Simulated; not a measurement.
# ZnCu2SnSe4 with two functionals, isotropic strain +1.37 %

The reference is ZnCu$_{2}$SnSe$_{4}$ (space group I-4, No. 82; a = 5.764 Å, c = 11.526 Å).

(Cell as relaxed with PBE.)

Levels (PAW): PBE (420 eV, spin-orbit coupling left out); PBEsol (420 eV, without spin-orbit coupling).

Each level relaxes its own structure.

```tsv
base	PBE	PBEsol
volume per atom	23.93 Å³	22.65 Å³
lattice parameter a	5.764 Å	5.658 Å
band gap	zero	zero
```

One thing is altered: an isotropic linear strain of +1.37 %, atoms relaxed at fixed cell.

| quantity | PBE | PBEsol |
|---|---|---|
| valley order (the lowest conduction-band minima on the path, energy above the VBM, named in the base's zone) | Γ 0.03 eV; X (0, 0, 1/2) 0.10 eV; M (1/2, 1/2, 1/2) 0.81 eV | Γ 0.02 eV; X (0, 0, 1/2) 0.09 eV; M (1/2, 1/2, 1/2) 0.80 eV |
| pressure (mean of the normal stresses, compression positive) | -2.1 GPa | -2.4 GPa |
| energy relative to the base (free energy F) | +6.7 meV/atom | +7.5 meV/atom |

Both order the valleys alike; PBE's pressure lies 0.38 GPa above PBEsol's; PBE's energy relative to the base lies 0.8 meV/atom below PBEsol's. Neither level is exact; PBEsol is the comparison here, not a measurement.

Whether these cells are dynamically stable was not tested. All final runs are without spin polarisation. Gaps under 0.05 eV, about the width of the smearing, are given as zero. The zero or small gap of ZnCu2SnSe4 can change with the level of theory.
